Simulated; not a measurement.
# zinc-blende ZnSe: the defect Ni on the Zn site (Ni_Zn)

All values below come from PBE, PAW (plane waves to 420 eV). Cell: 64 sites, 2×2×2 repeats of a cell of 8 atoms; final energies on a 2×2×2 shifted mesh. Site at the start: the Zn site. Charged cells carry a point-charge image correction with potential alignment at far atoms. Dielectric constants: PBE linear response of the host. Host gap at this level: 1.15 eV. A cell of this size leaves errors of a few tenths of an eV. Levels are measured in PBE's own, too narrow, gap. Spin–orbit coupling is left out, and no Hubbard U is applied to the open shells. Each state is the lowest found from its start.

Formation energies E_f are given with the Fermi level at the valence-band maximum. Chemical conditions: Se-rich (Δμ(Zn) = -1.43 eV, Δμ(Ni) = -0.57 eV, bounded by NiSe (R3m); only phases computed here count, gases as isolated molecules at 0 K). Reference phases: Ni: fcc Ni, ferromagnetic, Zn: hcp Zn.

Charges with a result: +1, 0, −1. Others weren't obtained, and one of them could lie lower, also by skipping a charge.

```tsv
charge	moment (μB)	largest move off a lattice site (Å)	image correction with alignment (eV)	E_f, Se-rich (eV)	above the lowest spin state (eV)
+1	3.0	0.10	0.13	0.80	0.00
+1	3.0	0.10	0.13	0.80	0.00
0	2.0	0.12	0.00	0.93	0.00
0†	not spin-polarised	0.10	0.00	1.35	0.42
−1†	1.0	0.13	0.14	–	0.00
```

† No transition level is taken from this row. The neutral charge's level uses its lower state, with 2.0 μB. For charge −1, the level lies within 0.1 eV of a band edge or past it, so it isn't settled in this cell.

Starting moments that weren't kept: charge +1 began with 1 μB and ended with 3.0.

Transition levels above the valence-band maximum: ε(+1/0) = 0.13 eV. On the lower envelope of the bound states, inside the gap: (+1/0) at 0.13 eV.
